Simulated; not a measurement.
# What uniaxial strain ε_zz = +1.13 % does to MoSe2

The parent structure is MoSe$_{2}$ in the 2H-MoS2 type structure (space group P6_3/mmc, No. 194; a = 3.305 Å, c = 13.091 Å; layered, stacked along the Cartesian z axis). Axes: x lies along a and z along c of the hexagonal cell.

The change: the cell is stretched by 1.13 % along z with no lateral relaxation; the atoms relax in the strained cell.

The values are results of an electronic-structure code, r2SCAN+rVV10, PAW, cutoff 500 eV, no spin-orbit coupling, earlier PAW set, not measurements. k-mesh 11×11×3 (Γ-centred); smearing 0.05 eV (Fermi–Dirac).

The volume per atom rises by 0.23 Å³ (20.64 Å³ → 20.87 Å³) and the shortest interatomic distance is nearly the same (4.776 bohr against 4.777 bohr). The energy increases by 0.4 meV/atom and the pressure (mean of the normal stresses, compression positive) goes from zero to -0.24 GPa. The band gap goes up by 0.06 eV (0.98 eV → 1.04 eV) and the gap character is still indirect, Γ → k = (0.182, 0.182, 0) in the run's primitive reciprocal basis. The smallest direct gap hardly moves (1.49 eV against 1.50 eV) and the width of the top valence band falls by 0.04 eV to 1.34 eV. The hole mass goes from 1.2 mₑ along c, 0.83 mₑ across (at Γ) to 1.1 mₑ along z, 0.90 mₑ across (at Γ) and the valence-band top at Γ (three highest levels, from the VBM) becomes 0.00, -0.99, -1.04 eV (base: 0.00, -0.98, -1.03 eV). The largest internal atomic displacement comes out as 0.017 Å and the stress (xx, yy, zz, yz, xz, xy; compression positive) is (-0.12, -0.12, -0.49, 0.00, 0.00, 0.00) GPa.

Final structure:

```
MoSe2
1.0
    3.30492     0.00000     0.00000
   -1.65246     2.86214     0.00000
    0.00000     0.00000    13.23935
Mo Se
2 4
Cartesian
  0.00000   1.90809   3.30984
  1.65246   0.95405   9.92951
  0.00000   1.90809   8.27120
  1.65246   0.95405   1.65153
  1.65246   0.95405   4.96814
  0.00000   1.90809  11.58781
```

Cost of the whole job for the changed cell (relaxation, final SCF and bands): very roughly 4 core-minutes.

Masses are band curvatures over ±0.01 Å⁻¹ around the edge. Whether these cells are dynamically stable was not tested.
